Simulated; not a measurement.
CdTe under load (space group F-43m), PBEsol with spin-orbit coupling, rigid bands. Condition of this run: hydrostatic pressure 15 GPa with spin-orbit coupling (the target of the relaxation). The zinc-blende structure is kept here, though real CdTe turns to rock salt at a much lower pressure, so this compressed semiconductor is hypothetical. Band gap 1.01 eV, N_c = 6.50e17 cm⁻³ and N_v = 1.10e19 cm⁻³ at 300 K, conductivity masses of 0.0930 mₑ (electrons) and 0.365 mₑ (holes). Take k_BT = 0.02585 eV.

### Question
Find the intrinsic carrier density and the intrinsic Fermi level.

### Answer
n_i = √(N_c N_v) exp(−E_g/2k_BT) = 2.67e18 × exp(−19.53) = 8.8e9 cm⁻³. The level lies (k_BT/2) ln(N_v/N_c) = 37 meV from mid-gap (positive towards the conduction band). Each 0.1 eV added to the gap lowers n_i by a factor of 6.9.

### Question
A film of it is 8 nm thick. Estimate the confinement energies in an infinite well.

### Answer
ħ²π²/(2m t²) = 0.376 eV·nm²/(m/mₑ × t²) gives 63.2 meV for electrons and 16.1 meV for holes, so the gap would widen to about 1.09 eV. Finite barriers and nonparabolic bands lower this, and with several valleys or bands the heaviest mass along the normal sets the lowest level, not this average.

### Question
What thermal injection velocity √(2k_BT/πm) limits a ballistic channel?

### Answer
1.76e7 cm/s for electrons and 8.91e6 cm/s for holes, a ratio of √(m_h/m_e) = 1.98, for dilute carriers.

Rigid bands with the computed gap; masses take one relaxation time for all states.
